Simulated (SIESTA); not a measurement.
SIESTA run on Hf₂Ga (I4/mcm, lowered to Fmm2 at the start by moving one atom; 6 atoms in the cell): relaxation of the atoms.

Method: LDA PW92, numerical atomic orbitals DZP, PseudoDojo LDA standard norm-conserving potentials (rewritten from UPF to PSML) in SIESTA.

The change in words: one atom moved by 0.15 angstrom; MD.TypeOfRun: default → Broyden; MD.Steps: default → 40; MD.MaxForceTol: default → 0.001 eV/Ang. Reference geometry:
```xyz
6
Lattice="-3.3492 3.3492 2.6283 3.3492 -3.3492 2.6283 3.3492 3.3492 -2.6283" Properties=species:S:1:pos:R:3 pbc="T T T"
Hf     1.0285     4.3776     0.0000
Hf     2.3207    -1.0285     2.6283
Hf     2.3207     1.0285     0.0000
Hf     1.0285     2.3207     2.6283
Ga     0.0000     0.0000     1.3141
Ga     0.0000     0.0000     3.9424
```

Reference input (self-consistent single point, DFT, LDA PW92, numerical atomic orbitals DZP, PseudoDojo LDA standard norm-conserving potentials (rewritten from UPF to PSML)): XC.functional = LDA; XC.authors = PW92; potentials = PseudoDojo LDA standard; PAO.BasisSize = DZP; PAO.EnergyShift = 0.005 Ry; MeshCutoff = 350 Ry; kgrid.MonkhorstPack = 4 4 4; OccupationFunction = FD; ElectronicTemperature = 0.1 eV; MaxSCFIterations = 150; SCF.Mixer.Method = Broyden; SCF.Mixer.Weight = 0.25. This run's input differs from it in these lines:

```diff
@@ -18,3 +18,3 @@
 %block AtomicCoordinatesAndAtomicSpecies
-     1.028459132    4.377616132   -0.000000000  1
+     1.134523585    4.483680585    0.000002628  1
      2.320697868   -1.028459132    2.628291000  1
@@ -45,2 +45,5 @@
 Diag.ParallelOverK           true
+MD.TypeOfRun                 Broyden
+MD.Steps                     40
+MD.MaxForceTol               0.001 eV/Ang
 WriteForces                  true
```

The program printed (abridged):

```
        iscf     Eharris(eV)        E_KS(eV)     FreeEng(eV)     dDmax    Ef(eV) dHmax(eV)
   scf:    1   -10272.353687   -10297.335394   -10297.508220  1.472715 -4.695431  5.109127
   scf:    2   -10300.350344   -10299.067019   -10299.238647  0.136477 -4.926790  2.750624
   scf:    3   -10299.913925   -10299.547848   -10299.728765  0.164798 -5.084288  1.105687
   scf:    4   -10299.695749   -10299.638497   -10299.827252  0.130916 -5.168543  0.287159
   scf:    5   -10299.642376   -10299.642388   -10299.831985  0.020879 -5.180376  0.124004
   [... 4 lines left out ...]
   scf:   10   -10299.644239   -10299.644260   -10299.832980  0.000275 -5.187437  0.000725
   scf:   11   -10299.644239   -10299.644249   -10299.832980  0.000090 -5.187577  0.000257
   scf:   12   -10299.644240   -10299.644245   -10299.832980  0.000022 -5.187646  0.000181
   scf:   13   -10299.644240   -10299.644243   -10299.832980  0.000009 -5.187686  0.000138
SCF Convergence by DM+H criterion
max |DM_out - DM_in|         :     0.0000094825
max |H_out - H_in|      (eV) :     0.0001381884
SCF cycle converged after 13 iterations

Using DM_out to compute the final energy and forces

siesta: E_KS(eV) =           -10299.6442

siesta: E_KS - E_eggbox =    -10299.6442

siesta: Atomic forces (eV/Ang):
     1   -0.591446   -0.591447    0.001045
     2    0.418886    0.418886   -0.000686
     3    0.197591   -0.119054    0.000403
     4   -0.119054    0.197591    0.000403
     5    0.046812    0.046686   -0.000005
     6    0.046686    0.046812   -0.000005
   Tot   -0.000525   -0.000525    0.001154
   Max    0.591447
   Res    0.254485    sqrt( Sum f_i^2 / 3N )
   Max    0.591447    constrained

   [... lines left out ...]
outcell: Cell volume (Ang**3)        :    117.9246
        iscf     Eharris(eV)        E_KS(eV)     FreeEng(eV)     dDmax    Ef(eV) dHmax(eV)
siesta: FreeEng =    -10299.905628
siesta: Cell volume =        117.924611 Ang**3
siesta:         -74.36274743        -74.36843616  kBar
   [... lines left out ...]
              1.997   1.999   1.996   1.999   1.999   0.209   0.177  -0.043

              0.177   0.223

mulliken: Qtot =       74.000

Mulliken Atomic Populations:
Atom #   charge [q] valence [e]  Species
     1     0.706928   11.293072  Hf
     2     0.707509   11.292491  Hf
     3     0.707603   11.292397  Hf
     4     0.707603   11.292397  Hf
     5    -1.414822   14.414822  Ga
     6    -1.414821   14.414821  Ga
 Total     0.000000
```

The run converged. 

Summary of the result:
```
Quantity                                       Value
------------------------------------  --------------
Free energy E − TS                    -10299.9056 eV
Fermi level (on the code's own zero)        -5.20 eV
Pressure                                   -7.44 GPa
Largest force (vector length)             0.001 eV/Å
Relaxation steps                                  12
```

The starting cell comes from a database of computed structures (which also holds hypothetical and non-ambient phases and stackings), without a prior relaxation at this level. Its lattice was rescaled by up to half a per cent. For this run, on top of that: one atom moved by 0.15 angstrom. Values carry the incompleteness of an atom-centred basis.

Cost on one core of a shared machine: roughly 20 min.
